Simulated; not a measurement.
Consider KTaO3 in the cubic perovskite structure (space group Pm-3m, No. 221; a = 3.990 Å). Axes: x, y, z lie along the cube axes.

Computed with r2SCAN, no spin-orbit coupling.

One thing is altered: compressive biaxial strain of 0.97 % in the plane normal to [001], as in epitaxy on a mismatched substrate; the out-of-plane cell vector relaxes, while symmetry (P4/mmm) holds the atoms on their centrosymmetric sites, so no polar displacement can form.

Problem. Estimate the effect on the out-of-plane strain and energy relative to the base.

Solution. The out-of-plane strain is +0.36 %; the energy increases by 4.0 meV/atom.

No phonon test of stability was made.
